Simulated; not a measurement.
# Response to strain in WS2

The reference is WS2 (space group P6_3/mmc, No. 194; a = 3.154 Å, c = 12.141 Å; layered, stacked along the Cartesian z axis). Axes: x lies along a and z along c of the hexagonal cell.

Strains are applied to the cell and any free atomic positions relax.

Calculations: PBE-D3(BJ)/PAW, no spin-orbit coupling.

Notes on the quantities. energy relative to the base: free energy F.

```tsv
variant	electron mass	largest internal atomic displacement	energy relative to the base	hole mass
base	–	–	0 meV/atom	0.88 mₑ along c, 0.55 mₑ across (at Γ)
tensor shear ε_xz = +1.33 %	0.45 mₑ along z, 0.55 mₑ across (off the special points)	0.041 Å	+0.8 meV/atom	0.89 mₑ along z, 0.55 mₑ across (at Γ)
tensor shear ε_xz = +1.67 %	0.45 mₑ along z, 0.55 mₑ across (off the special points)	0.053 Å	+1.3 meV/atom	0.88 mₑ along z, 0.55 mₑ across (at Γ)
tensor shear ε_xz = +1.00 %	0.45 mₑ along z, 0.54 mₑ across (off the special points)	0.030 Å	+0.5 meV/atom	0.89 mₑ along z, 0.55 mₑ across (at Γ)
tensor shear ε_xz = +0.67 %	0.45 mₑ along z, 0.54 mₑ across (off the special points)	0.020 Å	+0.2 meV/atom	0.89 mₑ along z, 0.55 mₑ across (at Γ)
tensor shear ε_xz = +2.00 %	0.45 mₑ along z, 0.55 mₑ across (off the special points)	0.065 Å	+1.8 meV/atom	0.88 mₑ along z, 0.55 mₑ across (at Γ)
tensor shear ε_xz = +0.33 %	0.45 mₑ along z, 0.54 mₑ across (off the special points)	–	+0.1 meV/atom	0.89 mₑ along z, 0.55 mₑ across (at Γ)
```

With W present, leaving out spin-orbit coupling can change the band edges. The levels and masses belong to the bands next to the band gap. Effective masses come from finite differences of ±0.01 Å⁻¹. Stability against distortions was not tested. Labels are those of the standard path for the cell's own space group.
